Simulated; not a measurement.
# C on the 1x1 (111) surface of fcc Au (the real clean face reconstructs), one in a 2x2 cell, started at the site 'hollow Au-Au-Au over Au at depth 4.8 Å'

These are PBE (plane waves to 420 eV, PAW) values and carry that method's errors.

Set-up: 17 atoms, 7.2 Å thick at the start under the adsorbate (thin: gaps and levels are the slab's own); mesh 6x6x1; 0.1 eV smearing; dipole correction on; 8 atoms held, the rest relaxed; held to the start's symmetry, so lower structures may exist; spin-polarised, no spin-orbit, no U, no dispersion correction. The starting moment vanished. At the end it is bonded to 3 Au. In PBE it is, or lies within 0.03 eV of, the lowest of the starts that converged.

```json
{
 "adsorption_energy_against_an_atom_of_graphite": "3.37 eV",
 "work_function_of_the_top_face": "5.47 eV",
 "change_of_the_work_function": "0.35 eV",
 "change_of_the_step_from_the_bottom_to_the_top_vacuum_level_against_the_clean_slab": "0.27 eV",
 "energy_released_by_relaxation": "0.49 eV",
 "height of the binding atom over the mean of the host atoms within 0.3 Å of the top one": "0.973 Å",
 "magnetic_moment_of_the_cell": "0.00 μB",
 "nearest_host_atoms_of_the_binding_atom": "Au at 2.00 Å, Au at 2.00 Å, Au at 2.00 Å",
 "largest_move_of_a_host_atom": "0.14 Å",
 "cost": "very roughly 18 core-minutes"
}
```

A negative adsorption energy means that the adsorbate is more stable on the surface than in its reference.
